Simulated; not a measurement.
**Step by step: energy change on adding 2 O to slab B from O2 (gas)**

This concerns the energy change on adding 2 O to slab B from O2 (gas). Reaction: cell B + O2 (gas) → cell A. A negative value means that the right-hand side lies lower.

A: a slab of Al (fcc, Fm-3m) cut along (111), 82 atoms, hexagonal cell of 11.27 Å (109.9 Å²), symmetry Cm within 0.02 Å, 10.1 Å thick under 18 Å of vacuum, in-plane vectors held at the crystal's; planes from bottom to top: Al16 × 5 | O2; added, foreign or displaced atoms, above the top plane: two times O bound to 3 Al at 1.84–1.87 Å; against B it holds 2 O more, on a cell with 16 atoms a plane. Spin state of A with PBE: run without spin.

B: a slab of Al (fcc, Fm-3m) cut along (111), 80 atoms, hexagonal cell of 11.27 Å (109.9 Å²), symmetry P-3m1 within 0.02 Å, 9.3 Å thick under 16 Å of vacuum, in-plane vectors held at the crystal's; planes from bottom to top: Al16 × 5; all atoms within 0.5 Å of the crystal's sites, so no reconstruction; spin state with PBE: run without spin.

The program with PAW potentials; structures come from PBE+D3(BJ) relaxations, nuclei static, no net charge. The program runs with its default PAW set. Other levels take these structures. The lattices are those relaxed with PBE+D3(BJ), so at other levels the solids can be strained, which adds to the spread. Larger cells are relaxed from a start prepared with the learned potential CHGNet, on a coarser mesh till forces fall under 0.03 eV/Å, which some starts already meet. The D4 dispersion term computed beside r2SCAN is taken off; RPBE was run without one. Cell A has symmetry Cm within 0.02 Å and got no random move, so less symmetric positions, which may lie lower, weren't tried.

Total energies of the cells in eV, at zero smearing width. They compare only within one column; the weights balance every element.

```json
[
 {"cell": "A: Al(111) slab with 2 O", "atoms": "82", "weight": "+1", "r2SCAN": "-44360.57834", "RPBE": "-44365.89999"},
 {"cell": "B: Al(111) slab", "atoms": "80", "weight": "−1", "r2SCAN": "-43220.06031", "RPBE": "-43224.67084"},
 {"cell": "O2 (gas)", "atoms": "2", "weight": "−1", "r2SCAN": "-1131.96020", "RPBE": "-1133.88935"}
]
```

r2SCAN: (-44360.57834) − (-43220.06031) − (-1131.96020) = -8.558 eV.

RPBE: (-44365.89999) − (-43224.67084) − (-1133.88935) = -7.340 eV.

What follows from the r2SCAN value: Per mole of the reaction as written, -8.558 eV × 96.485 = -825.7 kJ.
